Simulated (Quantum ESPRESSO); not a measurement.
Troubleshooting Quantum ESPRESSO: a failed run on Mn3Sn (P6_3/mmc, 8 atoms in the cell). The aim is a self-consistent single point with DFT, PBE, plane waves, SSSP 1.1.2 efficiency (PBE) pseudopotentials.

Cell that was meant: a = 5.5911 Å, b = 5.5911 Å, c = 4.5026 Å, α = 90.00°, β = 90.00°, γ = 120.00°.

Part of the input:

```fortran
 ibrav = 0
 nat = 8
 ntyp = 2
 ecutwfc = 50.0
 ecutrho = 400
 occupations = 'smearing'
 smearing = 'cold'
[...]
Mn    2.5663293281    1.4816709284    6.3815389825
Mn    2.7164663822    7.6683996479    2.1271796608
Sn    5.2827957104    3.0500235255    2.1271796608
Sn    0,0000000000    6,1000470509    6,3815389825
K_POINTS automatic
5 5 5  0 0 0
CELL_PARAMETERS angstrom
```

Log, with long lists cut:

```
     This program is part of the open-source Quantum ESPRESSO suite
     for quantum simulation of materials; please cite

[eval_infix.c] A parsing error occurred
helper string:
0,0000000000
error code:
Error: invalid token: ,

 %%%%%%%%%%%%%%%%%%%%%%%%%%%%%%%%%%%%%%%%%%%%%%%%%%%%%%%%%%%%%%%%%%%%%%%%%%%%%%
     Error in routine card_atomic_positions (1):
     Error while parsing atomic position card.
 %%%%%%%%%%%%%%%%%%%%%%%%%%%%%%%%%%%%%%%%%%%%%%%%%%%%%%%%%%%%%%%%%%%%%%%%%%%%%%

     stopping ...
```

**Question.** Read the log: what does the program object to, and what is the fix?

**Answer.** The fault is decimal commas. The program does not read a comma as a decimal mark. To fix it, use decimal points. The program stopped before any SCF iteration.

An input that runs soundly differs in these lines (not the only fix; some lines may just follow from the change or write a value another way):
```diff
- ecutwfc = 50.0
+ ecutwfc = 50
-Sn    0,0000000000    6,1000470509    6,3815389825
+Sn    0.0000000000    6.1000470509    6.3815389825
```

With that input, the run converged in 18 iterations: free energy E − TS -21682.3140 eV; Fermi level (on the code's own zero) 15.69 eV; pressure -0.05 GPa; largest force (vector length) 0.006 eV/Å; size of the cell's spin moment 18.54 μB (DFT, PBE, plane waves, SSSP 1.1.2 efficiency (PBE) pseudopotentials).

On the sound input: the starting cell comes from a database of computed structures (which also holds hypothetical and non-ambient phases and stackings), without a prior relaxation at this level. The run is collinear and ferromagnetic, with all Mn moments parallel, as set by the typed start. Real Mn3Sn orders as a noncollinear (triangular) antiferromagnet with almost no net moment, so the energy and the cell's moment above are not those of its ground state.
